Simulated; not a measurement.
The parent structure is Ag₂S in the anti-fluorite structure (space group Fm-3m, No. 225; a model cell, its experimental status unchecked).

```yaml
crystal:
  lattice:
    - [0.00000, 3.09565, 3.09565]
    - [3.09565, 0.00000, 3.09565]
    - [3.09565, 3.09565, 0.00000]
  atoms:
    - { symbol: S, position: [0.00000, 0.00000, 0.00000] }
    - { symbol: Ag, position: [0.25000, 0.25000, 0.25000] }
    - { symbol: Ag, position: [0.75000, 0.75000, 0.75000] }
```

Cartesian axes are those of the cell as printed.

All numbers come from r2SCAN (PAW, no SOC).

Base values:

* **Pressure**: 0.0 GPa
* **Shortest interatomic distance**: 268.1 pm

The change: uniaxial strain ε_zz = −5.23 %, all other strain components held at zero, atoms relaxed at fixed cell.

What happens to the pressure?

The pressure (mean of the normal stresses, compression positive) goes from zero to 4.5 GPa.

What does the calculation give for the energy relative to the base after the change?

The energy rises by 15 meV/atom.

What happens to the shortest interatomic distance?

The shortest interatomic distance falls by 4.6 pm, from 268.1 pm to 263.5 pm.

Whether these cells are dynamically stable was not tested. All final runs are without spin polarisation. This is not the structure that Ag2S has at room temperature and ambient pressure.
